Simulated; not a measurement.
# How far PBE and r2SCAN part for TlI, I → F

Consider TlI in the CsCl type structure (space group Pm-3m, No. 221; a = 4.286 Å; a model cell).

(Cell as relaxed with PBE.)

Levels (PAW): PBE (420 eV, no SOC); r2SCAN (500 eV, no spin-orbit coupling).

Each level relaxes its own structure.

```tsv
base	PBE	r2SCAN
volume per atom	39.37 Å³	38.25 Å³
lattice parameter a	428.6 pm	424.5 pm
band gap	1.82 eV	2.08 eV
```

It is then changed as follows: every I is replaced by F, then cell and atoms are relaxed.

| quantity | PBE | r2SCAN |
|---|---|---|
| shift of the gap caused by the change | +0.03 eV | -0.36 eV |
| lattice parameter a | 343.0 pm | 335.9 pm |
| hole mass | 0.28 mₑ (at R) | 0.24 mₑ (at R) |
| electron mass | 0.13 mₑ along k, 0.44 mₑ across (at X) | 0.12 mₑ along k, 0.44 mₑ across (at X) |
| band gap | 1.86 eV | 1.72 eV |

PBE's shift of the gap caused by the change lies 0.39 eV above r2SCAN's; PBE's lattice parameter a lies 7.1 pm above r2SCAN's (2.1 %); PBE's band gap lies 0.14 eV above r2SCAN's. Neither level is exact; r2SCAN is the comparison here, not a measurement.

Spin-orbit coupling, missing from the scalar runs, can matter with I and Tl. Masses are band curvatures over ±0.01 Å⁻¹ around the edge. Along k means along the line from Γ to the band edge. No phonon test of stability was made. As relaxed here, TlF is a hypothetical phase, not in the database extracts checked.
